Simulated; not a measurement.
BaCd$_{2}$P$_{2}$ (P-3m1), the program with PBEsol, rigid bands: band gap 0.77 eV, N_c = 4.60e18 cm⁻³ and N_v = 1.75e19 cm⁻³ at 300 K, conductivity masses along y (a = (4.37, 0.00, 0.00) Å; b = (-2.18, 3.78, 0.00) Å; c = (0.00, 0.00, 7.47) Å) of 0.112 mₑ (electrons) and 0.315 mₑ (holes). Take k_BT = 0.02585 eV.

What thermal injection velocity √(2k_BT/πm) limits a ballistic channel along the direction named?

1.61e7 cm/s for electrons and 9.59e6 cm/s for holes, a ratio of √(m_h/m_e) = 1.68, for dilute carriers.

Find the intrinsic carrier density and the intrinsic Fermi level.

n_i = √(N_c N_v) exp(−E_g/2k_BT) = 8.97e18 × exp(−14.89) = 3.1e12 cm⁻³. The level lies (k_BT/2) ln(N_v/N_c) = 17 meV from mid-gap (positive towards the conduction band). Each 0.1 eV added to the gap lowers n_i by a factor of 6.9.

What built-in voltage has an abrupt junction with N_A = 1e17 and N_D = 1e18 cm⁻³, all dopants ionised?

V_bi = E_g/e − (k_BT/e) ln(N_c N_v/(N_A N_D)) = 0.77 − 0.02585 × 6.69 = 0.60 V. It follows the computed gap one for one.

Rigid, parabolic bands with the computed gap; masses take one relaxation time for all states. Spin-orbit coupling is left out; where it splits the top of the valence band, N_v and the p-type Seebeck coefficient come out somewhat high without it.

Computed structure with no diffraction record at hand here (it may be known, metastable or hypothetical): BaCd2P2 (P-3m1).
